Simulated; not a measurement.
Cu on the 1x1 (0001) surface of epsilon TaN (cut with top plane 2 Ta), one in a 1x1 cell, energies for each (23.7 Å²). Energies are against an atom of fcc Cu, without zero-point or thermal terms; each row is named by its start.

Host crystal: epsilon TaN, a metal or without a clear band gap (PBE).

Method: PBE (plane waves to 420 eV, PAW).

Slab: 21 atoms, 8.7 Å thick at the start under the adsorbate (thin: gaps and levels are the slab's own); k 6x6x1, smearing 0.1 eV, dipole-corrected; 8 atoms held, the rest relaxed; each run with such symmetry as its start has; no spin, no spin-orbit, no U, no dispersion correction.

A negative adsorption energy means that the adsorbate is more stable on the surface than in its reference. Starts that drift may end in the same place. Heights count from the host atoms within 0.3 Å of the top one.

```
starting site           E_ads (eV)  height (Å)  nearest host atom (Å)  bonded to  Δ work function (eV)  lateral drift (Å)
----------------------  ----------  ----------  ---------------------  ---------  --------------------  -----------------
top Ta                        0.77         ___                Ta 2.42         Ta                 -0.76                0.0
over Ta at depth 1.4 Å       -0.95        1.03                Ta 2.46       7 Ta                  0.09                0.0
over N at depth 1.4 Å        -0.98        1.04                Ta 2.50       5 Ta                  0.09                1.6
hollow beside Ta             -1.00        1.05                Ta 2.52       5 Ta                  0.11                1.1
```

Fill in the missing entries.


- top Ta, height (Å): 2.38
